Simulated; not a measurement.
Base system: a 14-atom supercell of LaB6 (space group Pm-3m, No. 221) at its relaxed geometry.

```
CELL_PARAMETERS angstrom
      4.15497    -4.15497     0.00000
      0.00000     4.15497    -4.15497
      0.00000     4.15497     4.15497
ATOMIC_POSITIONS crystal
  La 0.00000 0.00000 0.00000
  La 0.00000 0.50000 0.50000
  B  0.19979 0.09989 0.59989
  B  0.19979 0.59989 0.09989
  B  0.80021 0.40011 0.90011
  B  0.80021 0.90011 0.40011
  B  0.50000 0.40011 0.59989
  B  0.50000 0.90011 0.09989
  B  0.50000 0.09989 0.90011
  B  0.50000 0.59989 0.40011
  B  0.50000 0.09989 0.59989
  B  0.50000 0.59989 0.09989
  B  0.50000 0.40011 0.90011
  B  0.50000 0.90011 0.40011
```

Method: PBE (PAW; 420 eV plane waves; without spin-orbit coupling).

One neutral defect a cell, atoms relaxed at fixed cell.

One change was made to it. Results:

| quantity | base | after |
|---|---|---|
| pressure | 0.0 GPa | 6.3 GPa |
| largest displacement of a host atom from its site in the perfect cell | – | 0.01 Å |

**Question.** Name the change that was made.
A. Al on a B site, symmetric start
B. Ba on a La site
C. Li interstitial (started 1.80 Å from the nearest host atom), symmetric start

**Answer.** B, Ba on a La site. For comparison, the pressure in the other runs: Al on a B site, symmetric start gives 18.7 GPa; Li interstitial (started 1.80 Å from the nearest host atom), symmetric start gives 8.3 GPa.

The cell is small, so the values are those of an ordered compound at a high defect concentration; dilute-limit values will differ. Defects with a symmetric start kept the site's symmetry and may sit on a saddle; the others started slightly shaken. The final runs are not spin-polarised. An odd electron count without spin: BaLaB12, LaB6 and LiLa2B12.
